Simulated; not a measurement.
```yaml
crystal:
  lattice:
    - [3.85793, 0.00000, 0.00000]
    - [-1.92897, 3.34107, 0.00000]
    - [0.00000, 0.00000, 31.72117]
  atoms:
    - { symbol: Si, position: [0.00000, 0.00000, 0.99990] }
    - { symbol: Si, position: [0.00000, 0.00000, 0.07510] }
    - { symbol: Si, position: [0.66667, 0.33333, 0.10016] }
    - { symbol: Si, position: [0.66667, 0.33333, 0.17474] }
    - { symbol: Si, position: [0.33333, 0.66667, 0.19970] }
    - { symbol: Si, position: [0.33333, 0.66667, 0.27429] }
    - { symbol: Si, position: [0.00000, 0.00000, 0.29937] }
    - { symbol: Si, position: [0.00000, 0.00000, 0.37452] }
    - { symbol: Si, position: [0.33333, 0.66667, 0.39969] }
    - { symbol: Si, position: [0.33333, 0.66667, 0.47477] }
    - { symbol: Si, position: [0.00000, 0.00000, 0.49995] }
    - { symbol: Si, position: [0.00000, 0.00000, 0.57505] }
    - { symbol: Si, position: [0.33333, 0.66667, 0.60023] }
    - { symbol: Si, position: [0.33333, 0.66667, 0.67531] }
    - { symbol: Si, position: [0.00000, 0.00000, 0.70048] }
    - { symbol: Si, position: [0.00000, 0.00000, 0.77563] }
    - { symbol: Si, position: [0.33333, 0.66667, 0.80071] }
    - { symbol: Si, position: [0.33333, 0.66667, 0.87530] }
    - { symbol: Si, position: [0.66667, 0.33333, 0.90026] }
    - { symbol: Si, position: [0.66667, 0.33333, 0.97484] }
```

Method: PBE (plane waves to 420 eV, PAW). Spin–orbit coupling is left out; PBE gaps are too small against experiment. Its k-point mesh 9×9×2, Fermi–Dirac width 0.01 eV.

### Question
Which polytype is this, and how does it compare with the cubic form?

### Answer
Si 10H (hcchhhhhcc), stacking ACBABABABC, hexagonality 60 %, space group P-6m2 (a stacking that need not occur in nature); +5.8 meV/atom against 3C, layer spacing over a = 0.8222 (ideal 0.8165).
